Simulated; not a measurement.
Start of a relaxation of Y-slab on PtSe2 (a run towards one local minimum of the spacing) (PtSe2 octahedral (1T); facing atoms over hollows or bridges; layers strained to one cell):

```xyz
7
Lattice="3.7067 0.0000 0.0000 -1.8534 3.2101 0.0000 0.0000 0.0000 31.9500" Properties=species:S:1:pos:R:3 pbc="T T T"
Se     1.8534     1.0700     9.0000
Pt     0.0000     0.0000    10.3100
Se     0.0000     2.1401    11.6200
Y      0.0000     0.0000    14.5200
Y      1.8534     1.0700    17.3300
Y      0.0000     0.0000    20.1400
Y      1.8534     1.0700    22.9500
```

Level of theory: PBE+D3(BJ) (plane waves to 420 eV, PAW). Spin–orbit coupling is left out. Its k-point mesh 15×15×1, Fermi–Dirac width 0.05 eV. A dipole correction is on.

Held fixed: the whole cell; x and y of atoms 6, 7 are held; free forces relaxed under 0.012 eV/Å.

Problem. What does it relax into, and how much energy is released?

Solution. The energy falls by 0.895 eV, and the end has space group P3m1, which the start had and the run cannot lower; the largest move of an atom within the cell is 0.620 Å (Se3).

```xyz
7
Lattice="3.7067 0.0000 0.0000 -1.8534 3.2101 0.0000 0.0000 0.0000 31.9500" Properties=species:S:1:pos:R:3 pbc="T T T"
Se     1.8534     1.0700     9.4469
Pt     0.0000     0.0000    10.7662
Se     0.0000     2.1401    12.2403
Y      0.0000     0.0000    14.1243
Y      1.8534     1.0700    17.0114
Y      0.0000     0.0000    19.7869
Y      1.8534     1.0700    22.4940
```
